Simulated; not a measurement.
wurtzite InAs, (10-10) cell, strained to CdS (InAs held in this type, which need not be the stable form; held in plane at the lattice of CdS): strain -3.92 and -4.78 % in plane, +3.46 % along the normal after relaxing.

```xyz
8
Lattice="4.1965 0.0000 0.0000 0.0000 6.8289 0.0000 0.0000 0.0000 7.8219" Properties=species:S:1:pos:R:3 pbc="T T T"
In     0.0000    -0.0226     0.0401
As     0.0000     2.5903    -0.1059
In     2.0982     3.3918     1.2635
As     2.0982     6.0047     1.4095
In     2.0982    -0.0226     3.9511
As     2.0982     2.5903     3.8051
In     0.0000     3.3918     5.1745
As     0.0000     6.0047     5.3204
```

Methods: PBE (plane waves to 420 eV, PAW); HSE06 (plane waves to 420 eV, PAW); HSE06 with spin-orbit coupling (plane waves to 420 eV, PAW). Geometries and values that name no level are of the first. Values not marked SOC have no spin–orbit coupling; PBE gaps are too small against experiment. Its k-point mesh 5×3×3, Fermi–Dirac width 0.01 eV. HSE06 ran on meshes of its own (5×3×3, 4×3×2); its edges and gaps are taken over the mesh and over extra points off it, mostly where PBE has its edges.

All levels ran on one geometry.

```tsv
level	mesh	gap (eV)	valence edge over the mean potential (eV)	conduction edge (eV)
HSE06	5×3×3	0.34	1.92	2.26
HSE06+SOC	4×3×2	0.26	2.02	2.28
```
